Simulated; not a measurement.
bcc Nb (1 1 0) on silicon (1 1 0) (film strained to the substrate, started from cuts of the bulks and a machine-learned relaxation; slabs Si32 and Nb24, which can lie off the formulas)

A periodic stack without vacuum, bcc Nb (1 1 0) on silicon (1 1 0) (film strained to the substrate, started from cuts of the bulks and a machine-learned relaxation; slabs Si32 and Nb24, which can lie off the formulas): substrate slab Si32, film Nb24, surface cells [[0, 2], [-1, 0]] and [[-4, -1], [-2, -2]], film strained by -4.6 and -4.6 %, outermost planes Si/Si and Nb/Nb as cut, which need not be the usual terminations and can put a slab off its formula.

The start was prepared with a machine-learned potential, and the result is one local minimum, with the in-plane cell held and forces under 0.04 eV/Å; the film can end far from its bulk form.

Calculation: PBE (plane waves to 420 eV, PAW). Scalar-relativistic, without spin–orbit coupling; the runs are not spin-polarised; PBE gaps are too small against experiment. Its k-point mesh 4×5×1, Fermi–Dirac width 0.05 eV.

The interface area is 42.3 Å² and the period is 24.60 Å. The heights between the nearest atoms of the two slabs at the two interfaces is -0.30 and -0.30 Å and the Nb–Si contacts across the interfaces within 1.22 times the sum of covalent radii is 50, mean 2.74 Å. The hole barrier (PBE) is 0.52 eV and the electron barrier (PBE) is 0.09 eV.

```xyz
56
Lattice="7.7358 0.0000 -0.1278 -0.0011 5.4696 -0.0678 2.1413 -0.7630 24.5781" Properties=species:S:1:pos:R:3 pbc="T T T"
Si     4.6197     2.5405     2.5986
Si     0.7667     2.6615     2.9313
Si     6.6497     1.1679     2.6952
Si     2.6410     1.2336     2.9938
Si     7.4286    -0.0688     0.7344
Si     2.0791    -0.0559     1.0754
Si    -0.1642     3.0550     0.7339
Si     4.7645     4.0288     0.4565
Si     0.8112     2.6082     6.6998
Si     4.6867     2.6416     6.5692
Si     2.7666     1.2667     6.6666
Si     6.6015     1.2657     6.5945
Si     2.7394    -0.1925     4.8190
Si     6.5466    -0.1174     4.6737
Si     4.6820     3.9183     4.5579
Si     0.7512     4.0276     4.8068
Si     4.7761     2.6175    10.3850
Si     8.5811     2.7268    10.5061
Si     6.7176     1.2930    10.4581
Si     2.7890     1.3681    10.4407
Si     6.6626    -0.0901     8.5373
Si     2.7618    -0.0912     8.5930
Si     0.8406     4.0035     8.6226
Si     4.7161     4.0369     8.4920
Si     8.4986     2.6163    14.6075
Si     5.6915     3.5901    14.4579
Si     3.4493     1.2315    14.1843
Si     5.8356     1.2444    14.3974
Si     2.8874    -0.0580    12.2658
Si     6.6145     0.0077    12.4367
Si     4.7606     3.9837    12.2605
Si     8.6434     4.1046    12.4654
Nb     1.9219     0.9431    16.2643
Nb     6.9712     2.4750    16.7270
Nb     2.9481     3.9614    14.3821
Nb     7.7334     5.1111    14.8907
Nb     4.9320     5.1819    16.3629
Nb     4.3324     2.3899    16.4662
Nb     8.6334     2.2103    19.2731
Nb     4.3839     3.7109    18.8106
Nb     7.6914     5.1348    18.0623
Nb     5.7810     1.1786    19.0915
Nb     3.0649     0.7327    18.6684
Nb     1.9513     3.7153    17.2149
Nb     6.7710     3.6719    20.3690
Nb     4.6037     5.1494    21.1015
Nb     7.7130     0.7474    21.5798
Nb     5.7173     2.1668    22.5550
Nb     3.2848     2.1712    20.9593
Nb     1.8887    -0.7660    20.7463
Nb     5.7478    -0.5305    23.5734
Nb     2.7367     0.7003    23.4070
Nb     4.7205     1.9207    25.3878
Nb     3.3363     3.4923    23.3037
Nb     8.4332     3.4072    22.9151
Nb     7.6710     0.7710    24.7513
```
